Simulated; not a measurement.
Defect: interstitial H in wurtzite AlN, charge state -1. Method: PBE, PAW (plane waves to 420 eV).

192-site cell at the relaxed PBE lattice, the Γ point alone, smearing 0.01 eV, spin-restricted, no finite-size correction. Energies are static. The charge state is imposed; whether it is stable for some Fermi level was not computed. Sites that were not tried may lie lower.

Barriers: single points on a 2×2×2 k-point mesh shifted by half a step along c at the bands' geometries.

Relaxed starting cell (atoms counted from 1):

```yaml
crystal:
  lattice:
    - [12.52102, 0.00000, 0.00000]
    - [-6.26051, 10.84352, 0.00000]
    - [0.00000, 0.00000, 15.05448]
  atoms:
    - { symbol: Al, position: [0.16612, 0.08326, 0.16619] }
    - { symbol: Al, position: [0.16680, 0.08359, 0.49819] }
    - { symbol: Al, position: [0.16822, 0.08430, 0.83040] }
    - { symbol: Al, position: [0.16753, 0.33509, 0.16617] }
    - { symbol: Al, position: [0.16687, 0.33376, 0.49859] }
    - { symbol: Al, position: [0.16584, 0.33170, 0.83405] }
    - { symbol: Al, position: [0.16664, 0.58351, 0.16534] }
    - { symbol: Al, position: [0.16680, 0.58359, 0.49931] }
    - { symbol: Al, position: [0.16661, 0.58350, 0.83293] }
    - { symbol: Al, position: [0.16753, 0.83283, 0.16617] }
    - { symbol: Al, position: [0.16687, 0.83350, 0.49860] }
    - { symbol: Al, position: [0.16584, 0.83453, 0.83405] }
    - { symbol: Al, position: [0.41649, 0.08347, 0.16533] }
    - { symbol: Al, position: [0.41694, 0.08349, 0.49875] }
    - { symbol: Al, position: [0.41678, 0.08378, 0.83226] }
    - { symbol: Al, position: [0.41648, 0.33340, 0.16533] }
    - { symbol: Al, position: [0.41694, 0.33384, 0.49874] }
    - { symbol: Al, position: [0.41678, 0.33339, 0.83226] }
    - { symbol: Al, position: [0.41686, 0.58352, 0.16534] }
    - { symbol: Al, position: [0.41678, 0.58359, 0.49931] }
    - { symbol: Al, position: [0.41687, 0.58350, 0.83293] }
    - { symbol: Al, position: [0.41686, 0.83372, 0.16534] }
    - { symbol: Al, position: [0.41678, 0.83357, 0.49931] }
    - { symbol: Al, position: [0.41688, 0.83376, 0.83293] }
    - { symbol: Al, position: [0.66697, 0.08347, 0.16534] }
    - { symbol: Al, position: [0.66653, 0.08349, 0.49874] }
    - { symbol: Al, position: [0.66698, 0.08378, 0.83226] }
    - { symbol: Al, position: [0.66678, 0.33358, 0.16543] }
    - { symbol: Al, position: [0.66678, 0.33359, 0.49866] }
    - { symbol: Al, position: [0.66678, 0.33359, 0.83227] }
    - { symbol: Al, position: [0.66696, 0.58388, 0.16533] }
    - { symbol: Al, position: [0.66653, 0.58343, 0.49874] }
    - { symbol: Al, position: [0.66697, 0.58359, 0.83226] }
    - { symbol: Al, position: [0.66528, 0.83284, 0.16617] }
    - { symbol: Al, position: [0.66661, 0.83350, 0.49859] }
    - { symbol: Al, position: [0.66867, 0.83453, 0.83404] }
    - { symbol: Al, position: [0.91711, 0.08326, 0.16619] }
    - { symbol: Al, position: [0.91677, 0.08359, 0.49819] }
    - { symbol: Al, position: [0.91606, 0.08431, 0.83039] }
    - { symbol: Al, position: [0.91690, 0.33340, 0.16533] }
    - { symbol: Al, position: [0.91688, 0.33384, 0.49874] }
    - { symbol: Al, position: [0.91659, 0.33340, 0.83225] }
    - { symbol: Al, position: [0.91690, 0.58388, 0.16533] }
    - { symbol: Al, position: [0.91688, 0.58343, 0.49874] }
    - { symbol: Al, position: [0.91659, 0.58359, 0.83226] }
    - { symbol: Al, position: [0.91711, 0.83424, 0.16619] }
    - { symbol: Al, position: [0.91677, 0.83357, 0.49818] }
    - { symbol: Al, position: [0.91606, 0.83215, 0.83040] }
    - { symbol: Al, position: [0.08372, 0.16745, 0.33167] }
    - { symbol: Al, position: [0.08350, 0.16701, 0.66480] }
    - { symbol: Al, position: [0.07703, 0.15409, 0.00123] }
    - { symbol: Al, position: [0.08356, 0.41727, 0.33234] }
    - { symbol: Al, position: [0.08359, 0.41678, 0.66603] }
    - { symbol: Al, position: [0.08341, 0.41529, 0.99888] }
    - { symbol: Al, position: [0.08356, 0.66668, 0.33234] }
    - { symbol: Al, position: [0.08359, 0.66720, 0.66603] }
    - { symbol: Al, position: [0.08341, 0.66852, 0.99889] }
    - { symbol: Al, position: [0.08372, 0.91665, 0.33167] }
    - { symbol: Al, position: [0.08350, 0.91687, 0.66480] }
    - { symbol: Al, position: [0.07704, 0.92333, 0.00123] }
    - { symbol: Al, position: [0.33364, 0.16701, 0.33223] }
    - { symbol: Al, position: [0.33394, 0.16716, 0.66460] }
    - { symbol: Al, position: [0.33485, 0.16761, 0.99808] }
    - { symbol: Al, position: [0.33369, 0.41726, 0.33234] }
    - { symbol: Al, position: [0.33317, 0.41678, 0.66603] }
    - { symbol: Al, position: [0.33185, 0.41528, 0.99889] }
    - { symbol: Al, position: [0.33345, 0.66692, 0.33224] }
    - { symbol: Al, position: [0.33345, 0.66692, 0.66623] }
    - { symbol: Al, position: [0.33345, 0.66692, 0.99898] }
    - { symbol: Al, position: [0.33368, 0.91681, 0.33234] }
    - { symbol: Al, position: [0.33317, 0.91678, 0.66603] }
    - { symbol: Al, position: [0.33185, 0.91696, 0.99889] }
    - { symbol: Al, position: [0.58344, 0.16690, 0.33193] }
    - { symbol: Al, position: [0.58341, 0.16684, 0.66556] }
    - { symbol: Al, position: [0.58338, 0.16677, 0.99897] }
    - { symbol: Al, position: [0.58344, 0.41693, 0.33193] }
    - { symbol: Al, position: [0.58341, 0.41696, 0.66557] }
    - { symbol: Al, position: [0.58337, 0.41699, 0.99897] }
    - { symbol: Al, position: [0.58311, 0.66668, 0.33234] }
    - { symbol: Al, position: [0.58359, 0.66720, 0.66603] }
    - { symbol: Al, position: [0.58509, 0.66852, 0.99889] }
    - { symbol: Al, position: [0.58310, 0.91681, 0.33234] }
    - { symbol: Al, position: [0.58359, 0.91678, 0.66603] }
    - { symbol: Al, position: [0.58508, 0.91696, 0.99889] }
    - { symbol: Al, position: [0.83336, 0.16701, 0.33223] }
    - { symbol: Al, position: [0.83320, 0.16717, 0.66459] }
    - { symbol: Al, position: [0.83275, 0.16762, 0.99807] }
    - { symbol: Al, position: [0.83347, 0.41693, 0.33193] }
    - { symbol: Al, position: [0.83353, 0.41696, 0.66556] }
    - { symbol: Al, position: [0.83360, 0.41699, 0.99897] }
    - { symbol: Al, position: [0.83336, 0.66673, 0.33222] }
    - { symbol: Al, position: [0.83321, 0.66643, 0.66460] }
    - { symbol: Al, position: [0.83275, 0.66551, 0.99808] }
    - { symbol: Al, position: [0.83292, 0.91666, 0.33167] }
    - { symbol: Al, position: [0.83336, 0.91687, 0.66479] }
    - { symbol: Al, position: [0.84628, 0.92334, 0.00123] }
    - { symbol: N, position: [0.16725, 0.08382, 0.29378] }
    - { symbol: N, position: [0.16704, 0.08371, 0.62518] }
    - { symbol: N, position: [0.17485, 0.08761, 0.95457] }
    - { symbol: N, position: [0.16741, 0.33484, 0.29382] }
    - { symbol: N, position: [0.16696, 0.33393, 0.62563] }
    - { symbol: N, position: [0.16482, 0.32966, 0.96094] }
    - { symbol: N, position: [0.16690, 0.58365, 0.29291] }
    - { symbol: N, position: [0.16686, 0.58363, 0.62652] }
    - { symbol: N, position: [0.16655, 0.58347, 0.95999] }
    - { symbol: N, position: [0.16741, 0.83296, 0.29383] }
    - { symbol: N, position: [0.16696, 0.83341, 0.62563] }
    - { symbol: N, position: [0.16482, 0.83555, 0.96094] }
    - { symbol: N, position: [0.41680, 0.08353, 0.29289] }
    - { symbol: N, position: [0.41695, 0.08327, 0.62569] }
    - { symbol: N, position: [0.41789, 0.08383, 0.95940] }
    - { symbol: N, position: [0.41680, 0.33365, 0.29289] }
    - { symbol: N, position: [0.41695, 0.33406, 0.62569] }
    - { symbol: N, position: [0.41788, 0.33443, 0.95940] }
    - { symbol: N, position: [0.41672, 0.58365, 0.29292] }
    - { symbol: N, position: [0.41674, 0.58362, 0.62652] }
    - { symbol: N, position: [0.41690, 0.58347, 0.95999] }
    - { symbol: N, position: [0.41672, 0.83347, 0.29292] }
    - { symbol: N, position: [0.41674, 0.83351, 0.62652] }
    - { symbol: N, position: [0.41690, 0.83382, 0.95999] }
    - { symbol: N, position: [0.66671, 0.08353, 0.29289] }
    - { symbol: N, position: [0.66630, 0.08328, 0.62569] }
    - { symbol: N, position: [0.66593, 0.08383, 0.95940] }
    - { symbol: N, position: [0.66678, 0.33358, 0.29281] }
    - { symbol: N, position: [0.66678, 0.33359, 0.62583] }
    - { symbol: N, position: [0.66678, 0.33358, 0.95957] }
    - { symbol: N, position: [0.66671, 0.58357, 0.29289] }
    - { symbol: N, position: [0.66630, 0.58341, 0.62569] }
    - { symbol: N, position: [0.66593, 0.58249, 0.95940] }
    - { symbol: N, position: [0.66553, 0.83296, 0.29383] }
    - { symbol: N, position: [0.66644, 0.83341, 0.62563] }
    - { symbol: N, position: [0.67070, 0.83555, 0.96094] }
    - { symbol: N, position: [0.91655, 0.08382, 0.29378] }
    - { symbol: N, position: [0.91666, 0.08372, 0.62518] }
    - { symbol: N, position: [0.91275, 0.08762, 0.95457] }
    - { symbol: N, position: [0.91684, 0.33366, 0.29289] }
    - { symbol: N, position: [0.91709, 0.33407, 0.62569] }
    - { symbol: N, position: [0.91654, 0.33444, 0.95940] }
    - { symbol: N, position: [0.91684, 0.58357, 0.29289] }
    - { symbol: N, position: [0.91710, 0.58342, 0.62569] }
    - { symbol: N, position: [0.91654, 0.58248, 0.95940] }
    - { symbol: N, position: [0.91656, 0.83312, 0.29378] }
    - { symbol: N, position: [0.91666, 0.83333, 0.62518] }
    - { symbol: N, position: [0.91275, 0.82552, 0.95457] }
    - { symbol: N, position: [0.08516, 0.17035, 0.13024] }
    - { symbol: N, position: [0.08359, 0.16720, 0.45919] }
    - { symbol: N, position: [0.08339, 0.16679, 0.79112] }
    - { symbol: N, position: [0.08343, 0.41735, 0.12646] }
    - { symbol: N, position: [0.08345, 0.41720, 0.45956] }
    - { symbol: N, position: [0.08359, 0.41664, 0.79320] }
    - { symbol: N, position: [0.08343, 0.66646, 0.12646] }
    - { symbol: N, position: [0.08345, 0.66663, 0.45956] }
    - { symbol: N, position: [0.08359, 0.66733, 0.79320] }
    - { symbol: N, position: [0.08516, 0.91520, 0.13024] }
    - { symbol: N, position: [0.08359, 0.91678, 0.45919] }
    - { symbol: N, position: [0.08338, 0.91698, 0.79112] }
    - { symbol: N, position: [0.33340, 0.16689, 0.12605] }
    - { symbol: N, position: [0.33389, 0.16714, 0.45949] }
    - { symbol: N, position: [0.33515, 0.16777, 0.79079] }
    - { symbol: N, position: [0.33391, 0.41735, 0.12646] }
    - { symbol: N, position: [0.33374, 0.41721, 0.45956] }
    - { symbol: N, position: [0.33304, 0.41664, 0.79320] }
    - { symbol: N, position: [0.33345, 0.66692, 0.12644] }
    - { symbol: N, position: [0.33345, 0.66692, 0.45973] }
    - { symbol: N, position: [0.33346, 0.66692, 0.79324] }
    - { symbol: N, position: [0.33391, 0.91694, 0.12646] }
    - { symbol: N, position: [0.33374, 0.91692, 0.45956] }
    - { symbol: N, position: [0.33304, 0.91678, 0.79320] }
    - { symbol: N, position: [0.58349, 0.16700, 0.12642] }
    - { symbol: N, position: [0.58350, 0.16702, 0.45920] }
    - { symbol: N, position: [0.58348, 0.16697, 0.79253] }
    - { symbol: N, position: [0.58349, 0.41688, 0.12643] }
    - { symbol: N, position: [0.58350, 0.41687, 0.45920] }
    - { symbol: N, position: [0.58347, 0.41690, 0.79253] }
    - { symbol: N, position: [0.58302, 0.66647, 0.12646] }
    - { symbol: N, position: [0.58317, 0.66663, 0.45956] }
    - { symbol: N, position: [0.58373, 0.66734, 0.79320] }
    - { symbol: N, position: [0.58302, 0.91694, 0.12646] }
    - { symbol: N, position: [0.58317, 0.91692, 0.45956] }
    - { symbol: N, position: [0.58373, 0.91678, 0.79320] }
    - { symbol: N, position: [0.83347, 0.16689, 0.12605] }
    - { symbol: N, position: [0.83323, 0.16714, 0.45948] }
    - { symbol: N, position: [0.83260, 0.16777, 0.79078] }
    - { symbol: N, position: [0.83336, 0.41687, 0.12642] }
    - { symbol: N, position: [0.83335, 0.41687, 0.45920] }
    - { symbol: N, position: [0.83339, 0.41689, 0.79253] }
    - { symbol: N, position: [0.83347, 0.66697, 0.12605] }
    - { symbol: N, position: [0.83323, 0.66648, 0.45948] }
    - { symbol: N, position: [0.83259, 0.66522, 0.79078] }
    - { symbol: N, position: [0.83002, 0.91520, 0.13023] }
    - { symbol: N, position: [0.83317, 0.91678, 0.45919] }
    - { symbol: N, position: [0.83358, 0.91698, 0.79112] }
    - { symbol: H, position: [0.00012, 0.00025, 0.04042] }
```
Cell charge -1.

End state 1 differs by these moves (Å; atoms that move under 0.08 Å are left out):

```
atom  element     Δx     Δy     Δz
----  -------  -----  -----  -----
1          Al  -0.11  -0.07   0.02
37         Al   0.11  -0.07   0.02
46         Al   0.00   0.13   0.02
51         Al   0.00   0.15  -0.07
60         Al   0.13  -0.08  -0.07
96         Al  -0.13  -0.08  -0.07
99          N  -0.08  -0.04   0.04
102         N   0.00   0.06  -0.06
108         N   0.05  -0.03  -0.06
132         N  -0.05  -0.03  -0.06
135         N   0.08  -0.04   0.04
144         N   0.00   0.09   0.04
145         N   0.00   0.05  -0.14
154         N   0.04  -0.03  -0.14
190         N  -0.04  -0.03  -0.14
193         H   0.00   0.00   2.51
```

**Question.** What forward and backward barriers to end state 1 does PBE, PAW give?

**Answer.** forward 1.75 eV, backward 1.75 eV; at the saddle point atom 193 has neighbours 2 Al at 1.84, Al at 1.85; 3 N at 2.04 Å. The saddle point's order was not checked, and it lies on a symmetry element of the cell, where a band can be held.
